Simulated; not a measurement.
A computed series for BN: response to strain

The parent structure is BN in the zinc blende structure (space group F-43m, No. 216; a = 3.625 Å). Axes: x, y, z lie along the cube axes.

Strains are applied to the cell and any free atomic positions relax.

Calculations: PBE (PAW; 420 eV plane waves; scalar-relativistic without spin-orbit coupling).

Notes on the quantities. energy relative to the base: free energy F.

```csv
case,electron mass,gap character,smallest direct gap,shortest interatomic distance,energy relative to the base
base,"0.91 mₑ along k, 0.30 mₑ across (at X)",–,8.79 eV,1.570 Å,0 meV/atom
uniaxial strain ε_zz = −3.00 %,"0.85 mₑ along k, 0.30 mₑ across (at X)","indirect, Γ → M",8.61 eV,1.554 Å,+13 meV/atom
uniaxial strain ε_zz = −2.50 %,"0.86 mₑ along k, 0.30 mₑ across (at X)","indirect, Γ → M",8.64 eV,1.557 Å,+9.2 meV/atom
uniaxial strain ε_zz = −1.50 %,"0.88 mₑ along k, 0.30 mₑ across (at X)","indirect, Γ → M",8.70 eV,1.562 Å,+3.3 meV/atom
uniaxial strain ε_zz = −1.00 %,"0.89 mₑ along k, 0.30 mₑ across (at X)","indirect, Γ → M",8.73 eV,1.564 Å,+1.5 meV/atom
uniaxial strain ε_zz = −0.50 %,"0.90 mₑ along k, 0.30 mₑ across (at X)","indirect, Γ → M",8.76 eV,1.567 Å,+0.4 meV/atom
uniaxial strain ε_zz = +0.50 %,"0.91 mₑ along k, 0.30 mₑ across (at X)","indirect, Γ → X",(withheld),(withheld),+0.4 meV/atom
uniaxial strain ε_zz = +1.00 %,"0.91 mₑ along k, 0.30 mₑ across (at X)","indirect, Γ → X",8.69 eV,1.575 Å,+1.4 meV/atom
uniaxial strain ε_zz = +2.50 %,"0.91 mₑ along k, 0.30 mₑ across (at X)","indirect, Γ → X",8.54 eV,1.583 Å,+8.9 meV/atom
uniaxial strain ε_zz = +3.00 %,"0.91 mₑ along k, 0.30 mₑ across (at X)","indirect, Γ → X",8.49 eV,1.585 Å,+13 meV/atom
```

Question: Some entries are withheld; estimate them.

Answer: 
- uniaxial strain ε_zz = +0.50 %, smallest direct gap: 8.74 eV
- uniaxial strain ε_zz = +0.50 %, shortest interatomic distance: 1.572 Å

Effective masses come from finite differences of ±0.01 Å⁻¹. Along k means along the line from Γ to the band edge. Whether these cells are dynamically stable was not tested. k-point labels follow each cell's own Brillouin zone.
